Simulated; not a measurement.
## Co-slab (√3×√3) on hBN (√3×√3), started at antiparallel, shifted by (1/3,2/3) (the planes next to the gap being B/N below and Co above; layers strained to one cell; started ferromagnetic); relaxed from a spacing of 3.1 Å with the facing Co atoms held by symmetry over the hollows of the hBN rings, so not shown to be a minimum against sliding; another registry can end at another spacing

Level of theory: PBE+D3(BJ) (plane waves to 420 eV, PAW). No spin–orbit coupling. Its k-point mesh 9×9×1, Fermi–Dirac width 0.05 eV. A dipole correction is on.

```
Quantity                                                                                                                                                    Result
--------------------------------------------------------------------------------------------------------------  --------------------------------------------------
gap between facing atomic planes                                                                                                                            3.33 Å
step of the vacuum level across the stack (top less bottom)                                                                                               +0.75 eV
in-plane strain of Co-slab against the same thin slab relaxed alone                                                                                         +2.6 %
interaction energy of the frozen layers                                                                                                               -25.3 meV/Å²
end of the close start of the same cell                                                                         spacing 3.31 Å, energy 0.0 meV/Å² against this one
interaction energy without the D3 term at this geometry                                                                                                +4.1 meV/Å²
work functions of the lower and upper faces                                                                                                       4.17 and 4.93 eV
electron and hole barriers of hBN, by shifting the isolated sheet's edges rigidly with the potential inside it                                    2.94 and 1.74 eV
work function of the free Co-slab face                                                                                                                     4.91 eV
electron barrier by the Schottky–Mott rule, from the layers frozen as in the stack                                                                         3.81 eV
```

```yaml
crystal:
  lattice:
    - [4.34540, 0.00000, 0.00000]
    - [-2.17270, 3.76323, 0.00000]
    - [0.00000, 0.00000, 27.08500]
  atoms:
    - { symbol: B, position: [0.33333, 0.33333, 0.32780] }
    - { symbol: B, position: [0.66667, 0.00000, 0.32780] }
    - { symbol: B, position: [0.00000, 0.66667, 0.32780] }
    - { symbol: N, position: [0.33333, 0.00000, 0.32746] }
    - { symbol: N, position: [0.66667, 0.66667, 0.32746] }
    - { symbol: N, position: [0.00000, 0.33333, 0.32746] }
    - { symbol: Co, position: [0.00000, 0.00000, 0.45087], spin: 1.7 }
    - { symbol: Co, position: [0.33333, 0.66667, 0.45087], spin: 1.7 }
    - { symbol: Co, position: [0.66667, 0.33333, 0.45087], spin: 1.7 }
    - { symbol: Co, position: [0.00000, 0.33333, 0.52185], spin: 1.7 }
    - { symbol: Co, position: [0.33333, 0.00000, 0.52185], spin: 1.7 }
    - { symbol: Co, position: [0.66667, 0.66667, 0.52185], spin: 1.7 }
    - { symbol: Co, position: [0.00000, 0.00000, 0.59716], spin: 1.7 }
    - { symbol: Co, position: [0.33333, 0.66667, 0.59716], spin: 1.7 }
    - { symbol: Co, position: [0.66667, 0.33333, 0.59716], spin: 1.7 }
    - { symbol: Co, position: [0.00000, 0.33333, 0.66833], spin: 1.7 }
    - { symbol: Co, position: [0.33333, 0.00000, 0.66833], spin: 1.7 }
    - { symbol: Co, position: [0.66667, 0.66667, 0.66833], spin: 1.7 }
```
